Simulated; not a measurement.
Candidates (primitive cells; geometry: cell and atoms relaxed with PBEsol):
A. RbCaH3 (Pm-3m), a = b = c = 4.472 Å, α = β = γ = 90.00°
B. KMgH3 (Pm-3m), a = b = c = 3.976 Å, α = β = γ = 90.00°
C. SrTiO$_{3}$ (Pm-3m), a = 3.891 Å, b = 3.891 Å, c = 3.891 Å, α = 90.00°, β = 90.00°, γ = 90.00°
D. Ca₃PN (Pm-3m), a = b = c = 4.6627 Å, α = β = γ = 90.00°

**Question.** Put the candidates in order of Seebeck coefficient, n-type 1e19 cm⁻³, highest first (sign counted, so the least negative leads), for the program with r2SCAN, rigid bands.

**Answer.** B (-179 μV/K), D (-245 μV/K), A (-307 μV/K), C (-406 μV/K)

Seebeck coefficients are for the stated density at 300 K, with one relaxation time for all states and whether or not that doping can be reached. Spin-orbit coupling is left out.

Formula and space group known from diffraction (Crystallography Open Database), not checked to be the room-temperature form: Ca3PN (Pm-3m), KMgH3 (Pm-3m), RbCaH3 (Pm-3m).
